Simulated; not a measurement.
Li2Se: pressure series

Consider Li$_{2}$Se in the anti-fluorite structure (space group Fm-3m, No. 225).

```xyz
3
Lattice="0.0000 2.9724 2.9724 2.9724 0.0000 2.9724 2.9724 2.9724 0.0000" Properties=species:S:1:pos:R:3 pbc="T T T"
Li     1.4862     1.4862     1.4862
Li     4.4586     4.4586     4.4586
Se     0.0000     0.0000     0.0000
```

Cell and atoms are relaxed at each pressure.

Level of theory: PBEsol (PAW; 420 eV plane waves; spin-orbit coupling left out).

Notes on the quantities. hole mass: degenerate bands, along [100].

```csv
change,band gap,hole mass,volume per atom,electron mass
base,2.82 eV,"0.35, 0.78, 0.78 mₑ (at Γ)",17.51 Å³,"0.61 mₑ along k, 0.31 mₑ across (at X)"
pressure −2 GPa,2.87 eV,"0.35, 0.84, 0.84 mₑ (at Γ)",18.67 Å³,"0.63 mₑ along k, 0.32 mₑ across (at X)"
pressure −1 GPa,2.84 eV,"0.35, 0.81, 0.81 mₑ (at Γ)",18.04 Å³,"0.62 mₑ along k, 0.31 mₑ across (at X)"
pressure 0.3 GPa,2.81 eV,"0.35, 0.78, 0.78 mₑ (at Γ)",17.36 Å³,"0.61 mₑ along k, 0.30 mₑ across (at X)"
pressure 0.7 GPa,2.80 eV,"0.35, 0.77, 0.77 mₑ (at Γ)",17.18 Å³,"0.61 mₑ along k, 0.30 mₑ across (at X)"
pressure 1.5 GPa,2.78 eV,"0.35, 0.75, 0.75 mₑ (at Γ)",16.83 Å³,"0.60 mₑ along k, 0.30 mₑ across (at X)"
pressure 3 GPa,2.74 eV,"0.35, 0.72, 0.72 mₑ (at Γ)",16.26 Å³,"0.60 mₑ along k, 0.29 mₑ across (at X)"
pressure 5 GPa,2.69 eV,"0.35, 0.69, 0.69 mₑ (at Γ)",15.62 Å³,"0.59 mₑ along k, 0.29 mₑ across (at X)"
pressure 7.5 GPa,2.63 eV,"0.35, 0.65, 0.65 mₑ (at Γ)",14.96 Å³,"0.59 mₑ along k, 0.28 mₑ across (at X)"
pressure 10 GPa,2.58 eV,"0.35, 0.62, 0.62 mₑ (at Γ)",14.41 Å³,"0.58 mₑ along k, 0.28 mₑ across (at X)"
```

Load acts through the strain it causes; cell and atoms are relaxed under it. Masses are band curvatures over ±0.01 Å⁻¹ around the edge. Along k means along the line from Γ to the band edge. No phonon test of stability was made. Competing high-pressure phases were not computed.
